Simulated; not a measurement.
# What Te on a O site, symmetric start does to EuO

Start from a 16-atom supercell of EuO in the rock salt structure (space group Fm-3m, No. 225; a = 5.062 Å; ferromagnetic) at its relaxed geometry.

Perturbation: one O atom is replaced by Te, atoms relaxed at fixed cell.

Calculations: DFT with PBE, PAW potentials and a 420 eV plane-wave cutoff, no SOC. Settings: 6×6×6 k-points, 0.05 eV Fermi–Dirac smearing.

- Pressure: 14.1 GPa (base 0.0 GPa)
- Energy gained by relaxation: 3.63 eV
- Mean distance from the defect site to its nearest host atoms: 2.74 Å (base 2.53 Å)

The magnetic state is the one reached from the starting moments; the real material's order can differ, and small cells can't hold many antiferromagnetic ones. The state of the 4f shell was not checked for lower solutions. In so small a cell the defect repeats every few ångströms: this is an ordered compound, not a dilute defect. The defect started on the symmetric site and kept its symmetry, so it may sit on a saddle. No Hubbard U is applied, and correlation can decide whether such a compound is a metal. The defect cell is spin-polarised and ends with 55.2 μB, a fractional moment that hangs on the mesh and smearing.
